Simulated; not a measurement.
A structure of Au-slab on TaS2-1T (a run towards one local minimum of the spacing) (the planes next to the gap being S below and Au above; layers strained to one cell) off equilibrium:

```xyz
25
Lattice="5.7943 0.0000 0.0000 -2.8971 5.0180 0.0000 0.0000 0.0000 30.8190" Properties=species:S:1:pos:R:3 pbc="T T T"
S     -0.9657     5.0180     9.0000
S      1.9314     3.3453     9.0000
S     -0.9657     1.6727     9.0000
Ta     0.0000     0.0000    10.4086
Ta     0.0000     3.3453    10.4086
Ta     2.8971     1.6727    10.4086
S      0.9657     1.6727    11.8172
S      0.9657     5.0180    11.8172
S     -1.9314     3.3453    11.8172
Au     0.0000     1.6727    14.7172
Au    -1.4486     4.1817    14.7172
Au     2.8971     1.6727    14.7172
Au     1.4486     4.1817    14.7172
Au     0.0000     0.0000    17.0843
Au    -1.4486     2.5090    17.0843
Au     2.8971     0.0000    17.0843
Au     1.4486     2.5090    17.0843
Au     4.3457     0.8363    19.4515
Au     2.8971     3.3453    19.4515
Au     1.4486     0.8363    19.4515
Au     0.0000     3.3453    19.4515
Au     0.0000     1.6727    21.8186
Au    -1.4486     4.1817    21.8186
Au     2.8971     1.6727    21.8186
Au     1.4486     4.1817    21.8186
```

Computed with PBE+D3(BJ) (plane waves to 420 eV, PAW). No spin–orbit coupling; the runs are not spin-polarised. Its k-point mesh 9×9×1, Fermi–Dirac width 0.05 eV. A dipole correction is on.

**Question.** What forces act on the atoms (eV/Å, in the order given)?

**Answer.** 
```json
[
 {"atom": "S1", "Fx": "0.009", "Fy": "0.016", "Fz": "-2.352"},
 {"atom": "S2", "Fx": "0.009", "Fy": "-0.015", "Fz": "-2.352"},
 {"atom": "S3", "Fx": "-0.018", "Fy": "0.000", "Fz": "-2.352"},
 {"atom": "Ta4", "Fx": "0.000", "Fy": "0.000", "Fz": "0.086"},
 {"atom": "Ta5", "Fx": "0.000", "Fy": "0.000", "Fz": "0.089"},
 {"atom": "Ta6", "Fx": "0.000", "Fy": "0.000", "Fz": "0.156"},
 {"atom": "S7", "Fx": "-0.180", "Fy": "0.002", "Fz": "2.451"},
 {"atom": "S8", "Fx": "0.088", "Fy": "-0.157", "Fz": "2.451"},
 {"atom": "S9", "Fx": "0.092", "Fy": "0.155", "Fz": "2.451"},
 {"atom": "Au10", "Fx": "0.090", "Fy": "0.002", "Fz": "-0.315"},
 {"atom": "Au11", "Fx": "-0.043", "Fy": "-0.079", "Fz": "-0.315"},
 {"atom": "Au12", "Fx": "0.000", "Fy": "0.000", "Fz": "-0.146"},
 {"atom": "Au13", "Fx": "-0.047", "Fy": "0.077", "Fz": "-0.315"},
 {"atom": "Au14", "Fx": "0.000", "Fy": "0.000", "Fz": "0.141"},
 {"atom": "Au15", "Fx": "0.026", "Fy": "-0.010", "Fz": "0.150"},
 {"atom": "Au16", "Fx": "-0.021", "Fy": "-0.017", "Fz": "0.150"},
 {"atom": "Au17", "Fx": "-0.004", "Fy": "0.027", "Fz": "0.150"},
 {"atom": "Au18", "Fx": "-0.003", "Fy": "-0.003", "Fz": "-0.221"},
 {"atom": "Au19", "Fx": "0.004", "Fy": "-0.002", "Fz": "-0.221"},
 {"atom": "Au20", "Fx": "-0.001", "Fy": "0.004", "Fz": "-0.221"},
 {"atom": "Au21", "Fx": "0.000", "Fy": "0.000", "Fz": "-0.217"},
 {"atom": "Au22", "Fx": "0.001", "Fy": "-0.001", "Fz": "0.188"},
 {"atom": "Au23", "Fx": "-0.001", "Fy": "0.000", "Fz": "0.188"},
 {"atom": "Au24", "Fx": "0.000", "Fy": "0.000", "Fz": "0.190"},
 {"atom": "Au25", "Fx": "0.000", "Fy": "0.001", "Fz": "0.188"}
]
```
